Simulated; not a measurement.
## The (211) surface of rock-salt PbTe in its 1x1 cell (cut with top plane Pb + Te, bottom plane Pb + Te), outermost plane spacing 1.34 Å in the ideal cut

Level of theory: PBE (plane waves to 420 eV, PAW).

Model: 18-atom slab, Pb9Te9, 10.7 Å thick at the start, 6x3x1 mesh, Fermi-Dirac 0.025 eV, dipole correction, all atoms relaxed; start symmetry kept, larger cells not searched; no spin, no spin-orbit, no U.

| Property | Result |
|---|---|
| surface energy (mean of both faces) | 0.32 J/m^2 |
| surface energy before relaxation | 0.54 J/m² |
| ionisation potential (bulk valence edge below the top vacuum level) | 4.54 eV |
| electron affinity (the ionisation potential less the bulk band gap) | 3.71 eV |
| gap of the slab on its k-mesh | 0.78 eV |
| highest filled level below the top vacuum level | 4.66 eV |
| energy released by relaxation | 1.48 eV |
| cost | very roughly 12 core-minutes |
